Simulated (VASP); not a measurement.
MgO: energy against strain

MgO (rock salt, Fm-3m, 9.227 Å³/atom and stress up to 0.22 GPa in the relaxed cell, cube axes along x, y and z) under a strain ε along a cube axis (axis z), the other axes held. r2SCAN in VASP (plane waves, PAW), 600 eV, 12×12×12 Γ-centred mesh, Gaussian smearing 0.05 eV; ions are relaxed, or left where forces stay under 0.02 eV/Å, within the symmetry of each cell.

Here s stands for strain and y for E less E0.

```csv
strain (%),E less E0 (meV/atom)
-3.00,?
-1.50,2.38
-1.00,1.08
-0.50,0.30
0.00,0.00
0.50,0.17
1.00,0.78
1.50,1.79
```

Q: Fit y against s with a parabola, and predict the withheld value at s = -3.00.

A: Least squares gives y = 0.003 - 0.1786·s + 0.9257·s². Residuals (row less fit): 0.026, -0.027, -0.024, -0.003, 0.025, 0.030, -0.028; standard error 0.033 (degrees of freedom: 4). Twice the quadratic coefficient over the volume, 2 × 0.9257 meV × 10⁴ × 0.1602 / 9.227 Å³, is the elastic constant C11 = 321 ± 5 GPa (± standard error of the fit, which holds the terms cut off). At the withheld row, y = 0.003 - 0.1786 × (-3.0) + 0.9257 × (-3.0)² = 8.870 meV/atom. The calculation gives 9.77 meV/atom, 0.900 meV/atom above the prediction (9.2 % of the range of y in the table). The row lies outside the fitted rows, so this is an extrapolation. From the scatter of the fitted rows alone, a prediction at this place has a standard error of 0.125 meV/atom, so the miss is 7.2 times that.

A polynomial of degree 3 through the 12 other runs of the series gives 9.72 there, so most of the miss is curvature that the fit leaves out. Rows are the converged runs of the series near zero and its far end; series whose fitted rows scatter by over a few per cent of the range, as at a crossing or softening among them, aren't shown in this form, nor equations of state whose B0' disagrees with the runs' pressures. Most that stay on the fit to the last digits aren't either.
